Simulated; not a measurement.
Consider Mg₂Sn (space group Fm-3m, No. 225; a = 6.761 Å).

All numbers come from plane-wave PAW DFT at the r2SCAN level (unnamed code 500 eV), no spin-orbit coupling.

One change was made to it. Results:

```
quantity                base    after
-------------------  -------  -------
lattice parameter a  6.761 Å  6.871 Å
smallest direct gap  2.01 eV  1.72 eV
```

**Question.** What was done to the base?
A. pressure 9 GPa
B. pressure 0.9 GPa
C. pressure −2 GPa
D. pressure −1 GPa
E. pressure 4.5 GPa

**Answer.** C, pressure −2 GPa. For comparison, the lattice parameter a in the other runs: pressure 4.5 GPa gives 6.578 Å; pressure −1 GPa gives 6.814 Å; pressure 0.9 GPa gives 6.720 Å; pressure 9 GPa gives 6.442 Å.

Load acts through the strain it causes; cell and atoms are relaxed under it. Stability against distortions was not tested. Competing high-pressure phases were not computed.
